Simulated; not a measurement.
CsCl-type BaTe (model structure) was calculated with PBEsol (PAW).

Settings: plane-wave cutoff 500 eV, 10×10×10 k mesh, Fermi–Dirac smearing 0.05 eV, scalar-relativistic PAW data made under PBE.

Cell (relaxed at this level):

```yaml
crystal:
  lattice:
    - [4.15954, 0.00000, 0.00000]
    - [0.00000, 4.15954, 0.00000]
    - [0.00000, 0.00000, 4.15954]
  atoms:
    - { symbol: Ba, position: [0.00000, 0.00000, 0.00000] }
    - { symbol: Te, position: [0.50000, 0.50000, 0.50000] }
```

Task: Predict the band gap.

Result: 
- band gap: 0.64 eV (on the SCF k mesh)

Note: the relaxation could raise the start's symmetry but not lower it, so the cell can be a saddle point.

Spin–orbit coupling is not included; with these elements it can move the gap by several tenths of an eV or more.

Computed values are for the static lattice.

The result took around 25 core-seconds (rough).

A model structure was made by putting elements into a prototype or built by hand; it is no filed structure, need not be a known phase, and can be a saddle point held by its symmetry.

The program is a quantum-chemistry and plane-wave code.
